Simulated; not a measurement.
Cell of In-slab on GaN-ML (a run towards one local minimum of the spacing) (facing In atop Ga, held by symmetry; GaN-ML a predicted or substrate-bound sheet, here free; layers strained to one cell), atoms relaxed in a fixed cell:

```
GaIn4N
1.0
    3.20705     0.00000     0.00000
   -1.60352     2.77738     0.00000
    0.00000     0.00000    29.24100
Ga N In
1 1 4
Cartesian
  0.00000   1.85159   8.74538
  1.60352   0.92579   8.69049
  0.00000   1.85159  12.09512
  1.60352   0.92579  14.92933
  0.00000   0.00000  17.68868
  0.00000   1.85159  20.53228
```

Computed with PBE+D3(BJ) (plane waves to 420 eV, PAW). Scalar-relativistic, without spin–orbit coupling. Its k-point mesh 15×15×1, Fermi–Dirac width 0.05 eV. A dipole correction is on.

Q: Give the plane-averaged electrostatic potential energy of an electron along the normal (the smooth PAW potential), about its mean over the cell, from 5 Å under the lowest atom to 5 Å over the highest.

A: (z (Å), V (eV)): (3.801, 4.61); (3.948, 4.61); (4.094, 4.61); (4.386, 4.61); (4.532, 4.61); (4.679, 4.61); (4.825, 4.61); (5.117, 4.60); (5.263, 4.60); (5.410, 4.60); (5.556, 4.60); (5.848, 4.59); (5.994, 4.59); (6.141, 4.58); (6.287, 4.56); (6.579, 4.50); (6.725, 4.45); (6.872, 4.37); (7.018, 4.25); (7.310, 3.78); (7.456, 3.34); (7.603, 2.68); (7.749, 1.62); (8.041, -2.71); (8.187, -6.06); (8.334, -9.46); (8.480, -12.24); (8.772, -13.86); (8.919, -12.43); (9.065, -9.85); (9.211, -6.74); (9.503, -1.26); (9.650, 0.66); (9.796, 1.96); (9.942, 2.71); (10.234, 3.37); (10.381, 3.39); (10.527, 3.22); (10.673, 2.86); (10.965, 1.37); (11.112, 0.01); (11.258, -2.10); (11.404, -4.75); (11.550, -7.40); (11.843, -11.27); (11.989, -12.15); (12.135, -12.33); (12.281, -11.82); (12.574, -8.65); (12.720, -6.18); (12.866, -3.53); (13.012, -1.20); (13.305, 1.25); (13.451, 1.66); (13.597, 1.65); (13.743, 1.23); (14.036, -1.38); (14.182, -3.81); (14.328, -6.48); (14.474, -8.92); (14.767, -11.95); (14.913, -12.38); (15.059, -12.12); (15.205, -11.14); (15.498, -7.11); (15.644, -4.46); (15.790, -1.94); (15.936, -0.06); (16.229, 1.47); (16.375, 1.50); (16.521, 1.06); (16.667, 0.08); (16.960, -4.20); (17.106, -6.86); (17.252, -9.23); (17.398, -11.01); (17.691, -12.39); (17.837, -12.03); (17.983, -10.94); (18.129, -9.14); (18.276, -6.74); (18.568, -1.58); (18.714, 0.20); (18.860, 1.19); (19.007, 1.67); (19.299, 1.37); (19.445, 0.57); (19.591, -0.87); (19.738, -3.12); (20.030, -8.29); (20.176, -10.33); (20.322, -11.68); (20.469, -12.30); (20.761, -11.46); (20.907, -9.96); (21.054, -7.79); (21.200, -5.19); (21.492, -0.30); (21.638, 1.17); (21.785, 2.12); (21.931, 2.79); (22.223, 3.59); (22.369, 3.82); (22.516, 3.98); (22.662, 4.10); (22.954, 4.23); (23.100, 4.27); (23.247, 4.30); (23.393, 4.32); (23.685, 4.34); (23.831, 4.35); (23.978, 4.35); (24.124, 4.36); (24.416, 4.36); (24.562, 4.36); (24.709, 4.36); (24.855, 4.36); (25.147, 4.37); (25.293, 4.37); (25.440, 4.37)
